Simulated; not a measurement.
Results of r²SCAN (plane waves, PAW) for Mn₅Ge₃ (P6₃/mcm, No. 193).

Numerical settings: plane-wave cutoff 500 eV, 6×6×8 k mesh (along the axes of the cell as run), Fermi–Dirac smearing 0.05 eV, ferromagnetic order (all Mn moments parallel), scalar-relativistic PAW data made under PBE.

Cell (relaxed at this level):

```
CELL_PARAMETERS angstrom
      7.19073     0.00000     0.00000
     -3.59536     6.22735     0.00000
      0.00000     0.00000     5.00190
ATOMIC_POSITIONS crystal
  Mn 0.24138 0.24138 0.75000
  Mn 0.75862 0.75862 0.25000
  Mn 0.00000 0.24138 0.25000
  Mn 0.00000 0.75862 0.75000
  Mn 0.75862 0.00000 0.75000
  Mn 0.24138 0.00000 0.25000
  Mn 0.33333 0.66667 0.00000
  Mn 0.66667 0.33333 0.00000
  Mn 0.66667 0.33333 0.50000
  Mn 0.33333 0.66667 0.50000
  Ge 0.60520 0.00000 0.25000
  Ge 0.39480 0.00000 0.75000
  Ge 0.60520 0.60520 0.75000
  Ge 0.39480 0.39480 0.25000
  Ge 0.00000 0.60520 0.25000
  Ge 0.00000 0.39480 0.75000
```

Problem. Give the computed magnetic moment (largest site, within a sphere).

Solution. 
* **magnetic moment (largest site, within a sphere)**: 3.45 μB

The run finds no gap.

Note: the magnetic order was assumed, not searched for or taken from measurement; the relaxation could not lower the start's symmetry, so the cell can be a saddle point above a distorted one.

Moments are spin moments.

The result took roughly 18 core-minutes.

The program is a code for electronic structure.
